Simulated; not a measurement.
CsPbCl3: uniaxial strain ε_zz = −2.40 %

Take CsPbCl$_{3}$ in the cubic perovskite structure (space group Pm-3m, No. 221; a = 5.736 Å) as the base. Axes: x, y, z lie along the cube axes.

It is then changed as follows: the cell is compressed by 2.40 % along z with no lateral relaxation; the atoms relax in the strained cell.

All numbers come from PBE (PAW; 420 eV plane waves; no SOC). k-mesh 6×6×6 (Γ-centred); smearing 0.05 eV (Fermi–Dirac).

The volume per atom shrinks by 0.91 Å³ (37.74 Å³ → 36.83 Å³) and the space group becomes P4/mmm (No. 123) (base: Pm-3m (No. 221)). The shortest interatomic distance falls by 0.069 Å (2.868 Å → 2.799 Å) and the energy rises by 3.7 meV/atom. The pressure (mean of the normal stresses, compression positive) goes from zero to 0.59 GPa and the band gap shrinks by 0.155 eV to 2.05 eV. The gap character amounts to direct at A and the hole mass changes from 0.22 mₑ (at R) to 0.18 mₑ along z, 0.22 mₑ across (at R). The valley order (the lowest conduction-band minima on the path, energy above the VBM, named in the base's zone) becomes R along [111] 2.05 eV; Γ 3.55 eV (base: R along ⟨111⟩ 2.21 eV; Γ 3.67 eV) and the stress (xx, yy, zz, yz, xz, xy; compression positive) amounts to (0.21, 0.21, 1.37, 0.00, 0.00, 0.00) GPa.

Final structure:

```xyz
5
Lattice="5.7356 0.0000 0.0000 0.0000 5.7356 0.0000 0.0000 0.0000 5.5980" Properties=species:S:1:pos:R:3 pbc="T T T"
Cs     0.0000     0.0000     0.0000
Pb     2.8678     2.8678     2.7990
Cl     2.8678     0.0000     2.7990
Cl     0.0000     2.8678     2.7990
Cl     2.8678     2.8678     0.0000
```

Spin-orbit coupling, missing from the scalar runs, can matter with Pb. Masses are band curvatures over ±0.01 Å⁻¹ around the edge. No phonon test of stability was made. Many cubic perovskites are stable only at high temperature; tilts and polar distortions were not tested. This is not the structure that CsPbCl3 has at room temperature and ambient pressure. Labels are those of the standard path for the cell's own space group.
